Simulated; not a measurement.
## What Hf → W does to hypothetical fluorite HfSi2

Consider HfSi$_{2}$ in the fluorite structure (space group Fm-3m, No. 225; a = 6.183 Å; a hypothetical phase, not in the database extracts checked).

Now apply this change: every Hf is replaced by W, then cell and atoms are relaxed.

All numbers come from PBEsol, no SOC. k-mesh 14×14×14 (Γ-centred); smearing 0.05 eV (Fermi–Dirac), for the changed cell.

The volume per atom decreases by 3.145 Å³, from 19.70 Å³ to 16.55 Å³ and the density increases by 1.432 g/cm³ to 8.03 g/cm³. The lattice parameter a falls by 0.348 Å (6.183 Å → 5.835 Å) and the space group stays Fm-3m (No. 225). The shortest interatomic distance falls by 0.151 Å, from 2.677 Å to 2.526 Å and the band gap remains zero.

Stability against distortions was not tested. As relaxed here, WSi2 is a hypothetical phase, not in the database extracts checked. The final runs are not spin-polarised. WSi2 and HfSi2 are both metallic here, with similar densities of states at the Fermi level (about 0.76 and 0.73 states/eV/atom).
